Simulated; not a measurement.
## SnSe, pressure series

Start from SnSe in the GeS type structure (space group Pnma, No. 62; layered, stacked along the Cartesian x axis).

```cif
data_Se4Sn4
_chemical_formula_sum 'Sn4 Se4'
_space_group_name_H-M_alt 'Pnma'
_space_group_IT_number 62
_space_group_name_Hall '-P 2ac 2n'
_cell_length_a 11.49228
_cell_length_b 4.16900
_cell_length_c 4.38457
_cell_angle_alpha 90.000
_cell_angle_beta 90.000
_cell_angle_gamma 90.000
loop_
_atom_site_label
_atom_site_type_symbol
_atom_site_symmetry_multiplicity
_atom_site_Wyckoff_symbol
_atom_site_fract_x
_atom_site_fract_y
_atom_site_fract_z
_atom_site_occupancy
Sn1 Sn 4 c 0.11791 0.25000 0.09481 1
Se1 Se 4 c 0.35700 0.25000 0.02238 1
```

Cell and atoms are relaxed at each pressure.

Levels (PAW, earlier PAW set): PBE-D3(BJ) (420 eV, scalar-relativistic without spin-orbit coupling); PBEsol-D3(BJ) (420 eV, no SOC).

The base cell above is that of PBE-D3(BJ); each level relaxes its own structures.

```json
[
 {"case": "pressure −1 GPa", "volume per atom, PBE-D3(BJ)": "27.17 Å³", "volume per atom, PBEsol-D3(BJ)": "25.03 Å³"},
 {"case": "pressure 1.8 GPa", "volume per atom, PBE-D3(BJ)": "25.09 Å³", "volume per atom, PBEsol-D3(BJ)": "23.58 Å³"},
 {"case": "pressure 4.2 GPa", "volume per atom, PBE-D3(BJ)": "23.94 Å³", "volume per atom, PBEsol-D3(BJ)": "22.67 Å³"},
 {"case": "pressure 9 GPa", "volume per atom, PBE-D3(BJ)": "22.36 Å³", "volume per atom, PBEsol-D3(BJ)": "…"},
 {"case": "pressure 18 GPa", "volume per atom, PBE-D3(BJ)": "20.51 Å³", "volume per atom, PBEsol-D3(BJ)": "…"},
 {"case": "pressure 30 GPa", "volume per atom, PBE-D3(BJ)": "18.90 Å³", "volume per atom, PBEsol-D3(BJ)": "18.36 Å³"},
 {"case": "pressure 45 GPa", "volume per atom, PBE-D3(BJ)": "17.50 Å³", "volume per atom, PBEsol-D3(BJ)": "…"}
]
```

Complete the table.


- pressure 9 GPa, volume per atom, PBEsol-D3(BJ): 21.43 Å³
- pressure 18 GPa, volume per atom, PBEsol-D3(BJ): 19.81 Å³
- pressure 45 GPa, volume per atom, PBEsol-D3(BJ): 17.05 Å³

PBE-D3(BJ) lies above PBEsol-D3(BJ) in every row, by 0.45 Å³ to 2.14 Å³. They put the cases in the same order.

The mesh was chosen for an insulator and is coarse for the gapless case. Load acts through the strain it causes; cell and atoms are relaxed under it. Stability against distortions was not tested. No other phases were tried under pressure. The final runs are not spin-polarised. Under pressure the relaxed structure goes from Pnma to the more symmetric Cmcm form: between 1.8 GPa and 4.2 GPa with PBEsol-D3(BJ), and between 4.2 GPa and 9 GPa with PBE-D3(BJ). At 4.2 GPa the two levels therefore compare different forms. The program warned that a D3 coordination switch lies within reach, so dispersion energies are less smooth here.
